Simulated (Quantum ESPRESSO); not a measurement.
Band structure of a (100) slab of TePb (cut from a parent of space group no. 225; 4 atoms in the cell).

```
CELL_PARAMETERS angstrom
      4.51750     0.00000     0.00000
     -4.51750     4.51750     0.00000
      0.00000     0.00000    17.27090
ATOMIC_POSITIONS crystal
  Pb 0.00000 0.00000 0.40531
  Pb 0.00000 0.50000 0.59469
  Te 0.00000 0.00000 0.59469
  Te 0.00000 0.50000 0.40531
```

Computed with PBE, GBRV 1.5 ultrasoft (PBE) pseudopotentials (plane waves; Quantum ESPRESSO).

Settings: ecutwfc = 40 Ry; ecutrho = 200 Ry; occupations = smearing; smearing = fd; degauss = 0.0073499 Ry; potentials = {Pb: pb_pbe_v1.uspp.F.UPF, Te: te_pbe_v1.uspp.F.UPF}; K_POINTS = automatic 7 7 1 0 0 0; nbnd = 26; conv_thr = 1e-10 Ry; mixing_beta = 0.4.

The starting cell comes from a database of computed structures (which also holds hypothetical and non-ambient phases and stackings), without a prior relaxation at this level. The slab is cut from that crystal, and its faces are unrelaxed. Its lattice was rescaled in the plane by a random factor within 2.5 % of one. Spin-orbit coupling is off. Spin polarisation is off, though cut faces can carry moments; a gap of a slab can lie between surface states.

Question: Predict the gap along the standard path and the places of the band edges.

Answer: The gap along the path is 1.01 eV, from a point between Γ and X to a point between Γ and X; the smallest direct gap on it is 1.18 eV.

Levels in eV from the top of the valence band on the SCF mesh, bands 17 to 24:
```tsv
point	17	18	19	20	21	22	23	24
M	-3.34	-3.34	-1.44	-1.44	2.37	2.37	4.08	4.08
Γ	-2.39	-1.69	-1.69	-0.75	1.31	3.34	3.75	4.09
X	-0.76	-0.76	-0.14	-0.14	1.27	1.27	1.50	1.50
```
